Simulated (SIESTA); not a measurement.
# Input and output of a self-consistent single point for NiAl (Pm-3m, 2 atoms in the cell) (SIESTA)

Method of the run: GGA PBE, numerical atomic orbitals TZP, PseudoDojo PBE standard norm-conserving potentials (rewritten from UPF to PSML) (SIESTA).

This input was run:

```
# files in the folder: Al.psml Ni.psml (PseudoDojo PBE standard)
SystemName  NiAl
SystemLabel siesta

NumberOfAtoms                2
NumberOfSpecies              2
%block ChemicalSpeciesLabel
  1 13 Al
  2 28 Ni
%endblock ChemicalSpeciesLabel
LatticeConstant              2.890000 Ang
%block LatticeVectors
     1.000000000    0.000000000    0.000000000
     0.000000000    1.000000000    0.000000000
     0.000000000    0.000000000    1.000000000
%endblock LatticeVectors
AtomicCoordinatesFormat      Ang
%block AtomicCoordinatesAndAtomicSpecies
     1.445000000    1.445000000    1.445000000  1
     0.000000000    0.000000000    0.000000000  2
%endblock AtomicCoordinatesAndAtomicSpecies

XC.functional                GGA
XC.authors                   PBE
PAO.BasisSize                TZP
PAO.EnergyShift              0.01 Ry
MeshCutoff                   350 Ry
%block kgrid.MonkhorstPack
    9   0   0  0.0
    0   9   0  0.0
    0   0   9  0.0
%endblock kgrid.MonkhorstPack
OccupationFunction           FD
ElectronicTemperature        100.0 meV

MaxSCFIterations             150
SCF.Mixer.Method             Broyden
SCF.Mixer.Weight             0.2
SCF.Mixer.History            8
SCF.DM.Tolerance             1.0E-05
Diag.ParallelOverK           true
WriteForces                  true
```

Output, abridged:

```
reinit: Reading from file input.fdf

reinit: System Name: NiAl
reinit: System Label: siesta

coor:   Atomic-coordinates input format  =     Cartesian coordinates
coor:                                          (in Angstroms)

siesta: Atomic coordinates (Bohr) and species
siesta:      2.73065   2.73065   2.73065  1        1
siesta:      0.00000   0.00000   0.00000  2        2

siesta: System type = bulk

initatomlists: Number of atoms, orbitals, and projectors:      2    42    36

siesta: ******************** Simulation parameters ****************************
redata: Spin configuration                          = none
redata: Time-Reversal Symmetry                      = T
redata: Number of Atomic Species                    =        2
redata: Mesh Cutoff                                 =   350.0000 Ry
redata: Net charge of the system                    =     0.0000 |e|
redata: Min. number of SCF Iter                     =        0
redata: Max. number of SCF Iter                     =      150
redata: SCF convergence failure will abort job
redata: SCF mix quantity                            = Hamiltonian
redata: Mix DM or H after convergence               =   F
redata: Recompute H after scf cycle                 =   F
redata: Mix DM in first SCF step                    =   T
redata: No kicks to SCF
redata: DM Mixing Weight for Kicks                  =     0.5000
redata: Require Harris convergence for SCF          =   F
redata: Harris energy tolerance for SCF             =     0.000100 eV
redata: Require DM convergence for SCF              =   T
redata: DM tolerance for SCF                        =     0.000010
redata: Require EDM convergence for SCF             =   F
redata: EDM tolerance for SCF                       =     0.001000 eV
redata: Require H convergence for SCF               =   T
redata: Hamiltonian tolerance for SCF               =     0.001000 eV
redata: Require (free) Energy convergence for SCF   =   F
redata: (free) Energy tolerance for SCF             =     0.000100 eV
redata: Using DFT-D3 dispersion                     =   F
redata: Using Saved Data (generic)                  =   F
redata: Method of Calculation                       = Diagonalization
redata: Electronic Temperature                      =  1160.4518 K
redata: Number of TDED substeps                     =        3
redata: Dynamics option                             = Single-point calculation
redata: Save all siesta data in one NC              =   F
redata: ***********************************************************************

%block SCF.Mixers
  Broyden
%endblock SCF.Mixers

%block SCF.Mixer.Broyden
  # Mixing method
  method broyden

  # Mixing options
  weight 0.2000
  weight.linear 0.2000
  weight.prime 0.2000
  history 8
%endblock SCF.Mixer.Broyden

DM_history_depth set to one: no extrapolation allowed by default for geometry relaxation
Size of DM history Fstack: 1
Total number of electrons:    21.000000
Total ionic charge:    21.000000

* ProcessorY, Blocksize:    1  43

* Orbital distribution balance (max,min):    42    42

 Kpoints in:          405 . Kpoints trimmed:          365

siesta: k-grid: Number of k-points = 365
siesta: k-points from Monkhorst-Pack grid
siesta: k-cutoff (effective) =    13.005 Ang
siesta: k-point supercell and displacements
siesta: k-grid:     9     0     0      0.000
siesta: k-grid:     0     9     0      0.000
siesta: k-grid:     0     0     9      0.000

diag: Algorithm                                     = D&C
diag: Parallel over k                               =   F
diag: Use parallel 2D distribution                  =   F
diag: Parallel block-size                           = 43
diag: Parallel distribution                         =     1 x     1
diag: Used triangular part                          = Lower
diag: Absolute tolerance                            =  0.100E-15
diag: Orthogonalization factor                      =  0.100E-05
diag: Memory factor                                 =  1.0000

superc: Internal auxiliary supercell:     7 x     7 x     7  =     343
superc: Number of atoms, orbitals, and projectors:    686  14406  12348

                        Single-point calculation

superc: Internal auxiliary supercell:     7 x     7 x     7  =     343
superc: Number of atoms, orbitals, and projectors:    686  14406  12348

outcell: Unit cell vectors (Ang):
        2.890000    0.000000    0.000000
        0.000000    2.890000    0.000000
        0.000000    0.000000    2.890000

outcell: Cell vector modules (Ang)   :    2.890000    2.890000    2.890000
outcell: Cell angles (23,13,12) (deg):     90.0000     90.0000     90.0000
outcell: Cell volume (Ang**3)        :     24.1376
new_DM -- step:     1
Initializing Density Matrix...

Attempting to read DM from file... Failed...
DM filled with atomic data:

InitMesh: MESH = 36 x 36 x 36 = 46656
InitMesh: Mesh cutoff (required, used) =   350.000   428.856 Ry

stepf: Fermi-Dirac step function

        iscf     Eharris(eV)        E_KS(eV)     FreeEng(eV)     dDmax    Ef(eV) dHmax(eV)
   scf:    1    -4572.915838    -4612.651889    -4612.724953  1.910765 -2.188121 27.801616
   scf:    2    -4621.989356    -4628.050179    -4628.077093  1.044880 -5.151913  6.368299
   scf:    3    -4629.408105    -4629.065187    -4629.093068  0.140938 -4.687949  0.601949
   scf:    4    -4628.766558    -4628.991898    -4629.022841  0.035610 -4.459030  2.154574
   scf:    5    -4629.085679    -4629.090772    -4629.120006  0.060153 -4.662015  0.236887
   scf:    6    -4629.092749    -4629.091986    -4629.121312  0.003794 -4.651098  0.094252
   [... 4 lines left out ...]
   scf:   11    -4629.092189    -4629.092193    -4629.121576  0.000155 -4.645262  0.000270
   scf:   12    -4629.092193    -4629.092193    -4629.121576  0.000017 -4.645283  0.000242
   scf:   13    -4629.092193    -4629.092193    -4629.121576  0.000015 -4.645294  0.000198
   scf:   14    -4629.092193    -4629.092193    -4629.121576  0.000013 -4.645301  0.000154
   scf:   15    -4629.092193    -4629.092193    -4629.121576  0.000010 -4.645307  0.000120

SCF Convergence by DM+H criterion
max |DM_out - DM_in|         :     0.0000098381
max |H_out - H_in|      (eV) :     0.0001195084
SCF cycle converged after 15 iterations

Using DM_out to compute the final energy and forces

siesta: E_KS(eV) =            -4629.0922

siesta: E_KS - E_eggbox =     -4629.0922

siesta: Atomic forces (eV/Ang):
     1    0.000000    0.000000    0.000000
     2   -0.000000   -0.000000   -0.000000
   Tot   -0.000000   -0.000000    0.000000
   Max    0.000000
   Res    0.000000    sqrt( Sum f_i^2 / 3N )
   Max    0.000000    constrained

Stress tensor Voigt[x,y,z,yz,xz,xy] (kbar):       11.61       11.61       11.61        0.00       -0.00       -0.00
(Free)E + p*V (eV/cell)    -4629.2965
Target enthalpy (eV/cell)    -4629.1216

siesta: Program's energy decomposition (eV):
siesta: Ebs     =      -727.274790
siesta: Eions   =      5931.900684
siesta: Ena     =       417.977448
siesta: Ekin    =      2181.496322
siesta: Enl     =      -713.684236
siesta: Eso     =         0.000000
siesta: Edftu   =         0.000000
siesta: DEna    =        31.116102
siesta: DUscf   =         0.731730
siesta: DUext   =         0.000000
siesta: Ex      =      -580.218570
siesta: Ec      =       -34.610306
siesta: Exc     =      -614.828875
siesta: Eharris =     -4629.092193
siesta: Etot    =     -4629.092193
siesta: FreeEng =     -4629.121576

siesta: Stress tensor (static) (eV/Ang**3):
siesta:     0.007246    0.000000   -0.000000
siesta:    -0.000000    0.007246   -0.000000
siesta:    -0.000000    0.000000    0.007246

siesta: Cell volume =         24.137569 Ang**3

siesta: Pressure (static):
siesta:                Solid            Molecule  Units
siesta:          -0.00007891         -0.00007891  Ry/Bohr**3
siesta:          -0.00724551         -0.00724551  eV/Ang**3
siesta:         -11.60859061        -11.60859061  kBar
```

The run converged in 15 iterations.

The starting cell has typed, rounded lattice constants, without a prior relaxation at this level. Spin polarisation is off. Values carry the incompleteness of an atom-centred basis.

Cost on one core of a shared machine: roughly 50 s.
